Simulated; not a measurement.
Band offset of MgSe/LiBr (110) on MgSe by the potential line-up, from a (110) superlattice of 7 layers of MgSe and 7 of LiBr (both in the rock salt type), in-plane lattice that of MgSe; the cell holds Mg7Se7Li7Br7. Offsets are the edge of LiBr less that of MgSe.

Methods: PBE (plane waves to 420 eV, PAW); HSE06 (plane waves to 420 eV, PAW). Geometries and values that name no level are of the first. No spin–orbit coupling; PBE gaps are too small against experiment. Its k-point mesh 6×5×1, Fermi–Dirac width 0.01 eV. HSE06 ran on meshes of its own (5×4×5); its edges and gaps are taken over the mesh and over extra points off it, mostly where PBE has its edges.

```csv
quantity (eV),MgSe,LiBr
valence edge over the bulk's mean potential (HSE06),2.029,-0.114
conduction edge over the same (HSE06),4.648,6.017
```

In the superlattice the mean electrostatic potential energy in LiBr lies +0.287 eV against that in MgSe (PBE).

**Question.** Work out the offsets and the type of alignment.

**Answer.** Valence: -0.114 − (2.029) + (+0.287) = -1.86 eV. Conduction: 6.017 − (4.648) + (+0.287) = +1.66 eV. The junction is type I (straddling).
